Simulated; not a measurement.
Results of r²SCAN+rVV10 (plane waves, PAW) for L1₂ (Cu3Au-type) Pt3Co.

Settings: plane-wave cutoff 560 eV, 14×14×14 k mesh, Fermi–Dirac smearing 0.05 eV, spin-polarised with parallel moments, scalar-relativistic PAW data made under PBE.

Computed points:

| V (Å³/atom) | E − E_lowest (meV/atom) | P (GPa) |
|---|---|---|
| 13.467 | 46.29 | 18.38 |
| 13.753 | 19.70 | 11.49 |
| 14.040 | 4.71 | 5.39 |
| 14.327 | 0.00 | -0.01 |
| 14.613 | 4.39 | -4.79 |
| 14.900 | 16.82 | -9.02 |
| 15.186 | 36.35 | -12.75 |

Question: Estimate the bulk modulus and its pressure derivative from these points.

Answer: V0 = 14.326 Å³/atom, B0 = 254 GPa, B′ = 5.1 (fit to the energies at full precision).

Spin–orbit coupling is not included.

The computed numbers hold no vibrational or temperature effects.

Computing time: roughly 17 core-minutes.
